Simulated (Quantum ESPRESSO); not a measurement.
A self-consistent single point of MgB2 (P6mm, 3 atoms in the cell) with Quantum ESPRESSO.

Method: PBEsol, PseudoDojo standard norm-conserving (PBESOL) pseudopotentials (plane waves; Quantum ESPRESSO).

```
MgB2
1.0
    3.10545     0.00000     0.00000
   -1.55272     2.68940     0.00000
    0.00000     0.00000     3.53760
Mg B
1 2
Direct
  0.00000   0.00000   0.01413
  0.33333   0.66667   0.50000
  0.66667   0.33333   0.50000
```

Reference input (self-consistent single point, DFT, PBEsol, plane waves, PseudoDojo standard norm-conserving (PBESOL) pseudopotentials): ecutwfc = 85 Ry; occupations = smearing; smearing = fd; degauss = 0.0073499 Ry; potentials = {Mg: Mg.upf, B: B.upf}; K_POINTS = automatic 8 8 7 0 0 0; conv_thr = 1e-10 Ry; mixing_beta = 0.5. This run's input differs from it in these lines:

```diff
@@ -16,5 +16,3 @@
   ecutwfc = 85
-  occupations = 'smearing'
-  smearing = 'fd'
-  degauss = 0.0073499
+  occupations = 'tetrahedra_opt'
 /
@@ -32,3 +30,3 @@
 K_POINTS {automatic}
-8 8 7  0 0 0
+12 12 9  0 0 0
```

Output, abridged:

```
     Self-consistent Calculation

     iteration #  1     ecut=    85.00 Ry     beta= 0.50

---- Real-time Memory Report at c_bands before calling an iterative solver
           100 MiB given to the printing process from OS
            66 MiB allocation reported by mallinfo(arena+hblkhd)
------------------

     total energy              =    -130.32911982 Ry
     estimated scf accuracy    <       0.29814467 Ry

     iteration #  2     ecut=    85.00 Ry     beta= 0.50

---- Real-time Memory Report at c_bands before calling an iterative solver
           108 MiB given to the printing process from OS
   [... lines left out ...]

---- Real-time Memory Report at c_bands before calling an iterative solver
           110 MiB given to the printing process from OS
            77 MiB allocation reported by mallinfo(arena+hblkhd)
------------------

     total energy              =    -130.38411146 Ry
     estimated scf accuracy    <       0.00000002 Ry

     iteration #  9     ecut=    85.00 Ry     beta= 0.50

---- Real-time Memory Report at c_bands before calling an iterative solver
           110 MiB given to the printing process from OS
            78 MiB allocation reported by mallinfo(arena+hblkhd)
------------------
     End of self-consistent calculation

     the Fermi energy is     8.9021 ev

!    total energy              =    -130.38411147 Ry
     estimated scf accuracy    <          9.1E-11 Ry

     convergence has been achieved in   9 iterations

     Forces acting on atoms (cartesian axes, Ry/au):

     atom    1 type  1   force =    -0.00000000    0.00000000   -0.01183224
     atom    2 type  2   force =     0.00000000    0.00000000    0.00591612
     atom    3 type  2   force =    -0.00000000    0.00000000    0.00591612

     Total force =     0.014491     Total SCF correction =     0.000008

          total   stress  (Ry/bohr**3)                   (kbar)     P=      -51.85
  -0.00041659   0.00000000   0.00000000          -61.28        0.00        0.00
   0.00000000  -0.00041659   0.00000000            0.00      -61.28        0.00
   0.00000000   0.00000000  -0.00022422            0.00        0.00      -32.98

   JOB DONE.
```

The run converged in 9 iterations. Against the reference run's free energy, which includes the −TS term of its Fermi-Dirac smearing, the total energy here, which has no such term, is 5.8 meV/atom higher, so this isn't a pure k-mesh error. Quantum ESPRESSO warns that forces and stresses with tetrahedra are not recommended. The pressure goes from -5.04 to -5.18 GPa and the largest force hardly changes (0.301 to 0.304 eV/Å).

The starting cell has typed, rounded lattice constants, without a prior relaxation at this level. Its lattice was rescaled by up to half a per cent. One atom was moved a little off its site on purpose. With a pressure of about -5 GPa the cell is away from its equilibrium volume at this level.

Cost on one core of a shared machine: roughly 30 s.
